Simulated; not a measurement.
Consider BAs in the zinc blende structure (space group F-43m, No. 216; a = 4.7679 Å). Axes: x, y, z lie along the cube axes.

The values are results of PBEsol/PAW, scalar-relativistic without spin-orbit coupling, not measurements.

For the base:

```
Item        Result
--------  --------
Pressure  0.00 GPa
Band gap   1.08 eV
```

The change: compressive biaxial strain of 1.00 % in the plane normal to [001], as in epitaxy on a mismatched substrate; the out-of-plane cell vector and the atoms relax.

### Question
What does the calculation give for the pressure and band gap after the change?

### Answer
The pressure (mean of the normal stresses, compression positive) goes from zero to 2.16 GPa; the band gap shrinks by 0.13 eV to 0.95 eV.

No phonon test of stability was made.
